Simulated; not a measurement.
Output of an unnamed-code run (abridged):

```
WARN dft: RAYON_NUM_THREADS=1 ignored (pool sized by the plan → 1); use --threads N
Pseudopotentials: kind: paw
Pseudopotential: Fe, paw, valence charge 16
Pseudopotential: Si, paw, valence charge 4
Crystal: 8 atoms, lattice volume = 85.312 Å³
Basis set: ecut = 420 eV, 1743 PW (Γ), exchange–correlation on 60×60×60 points (8 copies of the dense FFT grid, shifted against one another)
Bands: 48, of which v1, the nominal top of the filled ones, is band 40 counted from 1 (39 counted from 0)
Symmetry: 1 space group operations
Space group: P1 (ITA 1), of the structure as read, at distance tolerance 4.4e-5 Å
k-points: 63 of 125 (time reversal used)
PAW frozen core: Fe, regenerated for the run's functional, and the local potential with it
PAW frozen core: Si, regenerated for the run's functional, and the local potential with it
Initial density: superposition of atomic densities (neutral atoms: chi_scale 0, normalization atom), corrected by the library's trained network
Initial wavefunctions: pseudopotential atomic-orbital guess
Eigensolver: davidson
Functional: x = pbesol(κ = 0.804, μ = 0.12345679012345678), c = pbesol(β = 0.046)
SCF iter   1: F=—  HF=-20285.154971 eV  |F-HF|=—  |Δ(HF+E_count)|=         —  Δρ=2.14e-2  dr2=2.86e-1  ethr=1.77e-3  ⟨swp⟩=6.3  Hψ=11659  notcnv=0
all-band conjugate gradients solve this SCF's bands
preconditioner: auto → Kerker (q_TF=auto, 2.699 Å⁻¹)
SCF iter   2: F=—  HF=-20285.120292 eV  |F-HF|=—  |Δ(HF+E_count)|=   3.47e-2  S|Δr|=    0.00e0  Δρ=8.14e-3  dr2=5.83e-2  ethr=3.58e-4  ⟨swp⟩=2.0  Hψ=3861  notcnv=0  defer=109
SCF iter   3: F=—  HF=-20285.115357 eV  |F-HF|=—  |Δ(HF+E_count)|=   4.94e-3  S|Δr|=    0.00e0  Δρ=1.84e-3  dr2=4.75e-3  ethr=7.29e-5  ⟨swp⟩=1.0  Hψ=2915  notcnv=0  defer=109
SCF iter   4: F=—  HF=-20285.114939 eV  |F-HF|=—  |Δ(HF+E_count)|=   4.17e-4  S|Δr|=    0.00e0  Δρ=3.93e-4  dr2=1.46e-4  ethr=5.94e-6  ⟨swp⟩=1.6  Hψ=3890  notcnv=0  defer=109
SCF iter   5: F=—  HF=-20285.114913 eV  |F-HF|=—  |Δ(HF+E_count)|=   2.58e-5  S|Δr|=    0.00e0  Δρ=1.73e-4  dr2=2.12e-5  ethr=1.83e-7  ⟨swp⟩=2.1  Hψ=4203  notcnv=0  defer=109
SCF iter   6: F=—  HF=-20285.114975 eV  |F-HF|=—  |Δ(HF+E_count)|=   6.19e-5  S|Δr|=    0.00e0  Δρ=5.25e-5  dr2=1.83e-6  ethr=2.65e-8  ⟨swp⟩=2.0  Hψ=4113  notcnv=0  defer=109
SCF iter   7: F=—  HF=-20285.114975 eV  |F-HF|=—  |Δ(HF+E_count)|=   9.47e-8  S|Δr|=    0.00e0  Δρ=2.74e-5  dr2=7.33e-7  ethr=2.29e-9  ⟨swp⟩=2.0  Hψ=5121  notcnv=0  defer=109
SCF iter   8: F=-20285.114975 eV  HF=-20285.114975 eV  |F-HF|=1.83e-8  |Δ(HF+E_count)|=   9.89e-8  S|Δr|=    0.00e0  Δρ=6.17e-6  dr2=2.40e-8  ethr=1.25e-10  ⟨swp⟩=8.1  Hψ=12625  notcnv=0
SCF 1 converged in 8 iterations: F = -20285.114975 eV  dr2 = 2.40e-8
SCF converged after 8 iterations
Stability not checked (fill_not_monotonic)
Free energy (F): -20285.114975 eV
Harris-Foulkes:  -20285.114975 eV  (|F-HF|=1.83e-8)
Internal energy: -20285.116778 eV  (E = F + TS)
E sigma→0 (E₀):  -20285.115426 eV
Entropy (-TS):   0.001803 eV (0.225 meV/atom)
Fermi energy:    17.214023 eV
Step filling:    the computed levels leave a gap of 0.0035 eV = 0.0 smearing widths
--- Per-component energies (eV) ---
  E_band       = -759.206954
  E_kinetic    = 1625.360829
  E_local      = -10504.744040  (includes V_loc(G=0)·N_el)
  E_nonlocal   = 960.562054
  E_hartree    = 4585.993736
  E_xc         = -709.203655
  E_vxc        = -822.109638  (∫ρ·V_xc dr)
  E_paw        = -7328.932552  (= ΣΔE_a)
  E_vpaw       = -1190.271604  (= ΣTr[D̂ρ^β])
  E_aug_tail   = 0.003404  (compensation charges beyond the density's cutoff)
  E_ewald      = -8914.999605
  E_core_change = 0.843049  (= ΣΔE_core)
  E_smearing   = 0.001803  (= −TS)
  E_closure    = -0.000000  (closes the sum)
  Σ components = -20285.114975   (vs F -20285.114975, Δ=0.00e0)
--- Forces (eV/Å), atoms counted from 1 ---
  atom   1  Fe     0.78881464     2.23108703    -0.20739204
  atom   2  Fe     0.69054525    -1.86396232    -1.38072380
  atom   3  Fe    -0.94031356     0.12121869    -2.41491470
  atom   4  Fe    -0.69958022    -3.42151322     2.72885007
  atom   5  Si     1.18318675     0.77509117    -2.14161137
  atom   6  Si    -2.06474131     2.74604251     2.75454599
  atom   7  Si    -0.49277210    -0.45989579     0.33327886
  atom   8  Si     1.53482730    -0.12801485     0.32799031
  max |Σ_I F_I| component: 5.32e-5 eV/Å
--- Stress (GPa, compression-positive) ---
        5.781363      -1.105000      -1.387603
       -1.104994       6.890317      -1.535356
       -1.387599      -1.535360       9.147337
  P = ⅓ Tr σ = 7.2730 GPa (72.730 kbar)
  The stress holds the Pulay correction. Without it, at fixed plane waves, as pw.x and ABINIT print it: P = 7.1716 GPa
--- Band table (eV; the first three rows and the last of 63) ---
  k-point 0: bands = ["-69.3224", "-69.1830", "-69.1299", "-69.1163", "-35.8530", "-35.6286", "-35.5551", "-35.5116", "-35.4879", "-35.4616", "-35.3488", "-35.3362", "-35.3176", "-35.2920", "-35.2574", "-35.2301", "3.6036", "8.9034", "9.0180", [...]
  k-point 1: bands = ["-69.3221", "-69.1832", "-69.1297", "-69.1164", "-35.8515", "-35.6306", "-35.5526", "-35.5145", "-35.4913", "-35.4588", "-35.3507", "-35.3374", "-35.3120", "-35.2904", "-35.2598", "-35.2307", "3.9048", "7.7774", "9.1191", [...]
  k-point 2: bands = ["-69.3217", "-69.1837", "-69.1293", "-69.1167", "-35.8491", "-35.6338", "-35.5477", "-35.5204", "-35.4954", "-35.4558", "-35.3520", "-35.3391", "-35.3039", "-35.2874", "-35.2652", "-35.2314", "4.7640", "6.2041", "9.5981", [...]
  k-point 62: bands = ["-69.3215", "-69.1831", "-69.1303", "-69.1164", "-35.8492", "-35.6300", "-35.5560", "-35.5178", "-35.4952", "-35.4510", "-35.3678", "-35.3316", "-35.2994", "-35.2940", "-35.2612", "-35.2287", "5.3083", "6.6738", "8.6820", [...]
```

The structure:

```xyz
8
Lattice="4.4022 0.0000 0.0000 0.0000 4.4022 0.0000 0.0000 0.0000 4.4022" Properties=species:S:1:pos:R:3 pbc="T T T"
Fe     3.7319     2.6663     1.6164
Fe     2.8296     1.6681     3.8363
Fe     1.6269     3.7997     2.9282
Fe     0.6553     0.7876     0.5001
Si     0.6249     1.4873     2.9541
Si     1.5664     2.8106     0.5985
Si     2.9230     0.6262     1.4739
Si     3.6510     3.7630     3.7015
```

Problem. What input produced this log?

Solution. Other spellings and defaults could give the same log, and not every line can be read from it. The input that was run (DFT, PBEsol, plane waves, default PAW files made with PBE):

Unnamed-code input:
```yaml
# FeSi
crystal:
  lattice:
    - [4.40221000, 0.00000000, 0.00000000]
    - [0.00000000, 4.40221000, 0.00000000]
    - [0.00000000, 0.00000000, 4.40221000]
  atoms:
    - { symbol: Fe, position_ang: [3.73187668, 2.66628213, 1.61637705] }
    - { symbol: Fe, position_ang: [2.82959972, 1.66813384, 3.83627949] }
    - { symbol: Fe, position_ang: [1.62690714, 3.79967071, 2.92816080] }
    - { symbol: Fe, position_ang: [0.65528657, 0.78756858, 0.50005144] }
    - { symbol: Si, position_ang: [0.62489371, 1.48733948, 2.95406340] }
    - { symbol: Si, position_ang: [1.56636355, 2.81062619, 0.59852447] }
    - { symbol: Si, position_ang: [2.92295738, 0.62624519, 1.47389072] }
    - { symbol: Si, position_ang: [3.65095525, 3.76297389, 3.70149703] }
basis:
  ecutwfc: 420.0 eV
kpoints:
  mp_grid: { grid: [5, 5, 5] }
hamiltonian:
  xc: pbesol
  pseudopotentials: { kind: paw }
scf:
  occupations: { method: methfessel_paxton, width: 0.1 eV }
output:
  forces: true
  eigenvalues: true
  stress: true
```

The starting cell comes from a database of computed structures (which also holds hypothetical and non-ambient phases and stackings), without a prior relaxation at this level. Its atoms were displaced at random from the sites of space group no. 198. Spin polarisation is off. With a pressure of about 7 GPa the cell is away from its equilibrium volume at this level. Forces in this geometry exceed 1 eV/Å. The unnamed code's pressure includes its estimate of the finite-basis (Pulay) stress.

The unnamed code is a first-principles code.
